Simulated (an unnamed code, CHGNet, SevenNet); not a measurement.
## CaZn2As2 (P-3m1, No. 164; start mp-9571): properties by level of theory

| level (code) | equilibrium lattice constant a (Å) | lattice parameter c (Å) |
|---|---|---|
| CHGNet 0.3.0 (CHGNet) | [?] | 6.967 |
| SevenNet-0 (SevenNet) | 4.198 | [?] |
| SevenNet-l3i5 (SevenNet) | 4.196 | 7.052 |
| PBEsol (unnamed code) | 4.119 | 6.907 |

Complete the blanks.


- CHGNet 0.3.0 (CHGNet), equilibrium lattice constant a (Å): 4.229
- SevenNet-0 (SevenNet), lattice parameter c (Å): 7.026

Caveats: the relaxation could not lower the start's symmetry, so the cell can be a saddle point above a distorted one (CHGNet 0.3.0, SevenNet-0, SevenNet-l3i5, PBEsol). The unnamed code's density-functional and Hartree–Fock values are scalar-relativistic unless marked +SOC, with PAW data made under PBE.

Computed values are for the static lattice.

A start named mp-… is a Materials Project structure, which can be a computed phase never made.

The unnamed code is a first-principles code.
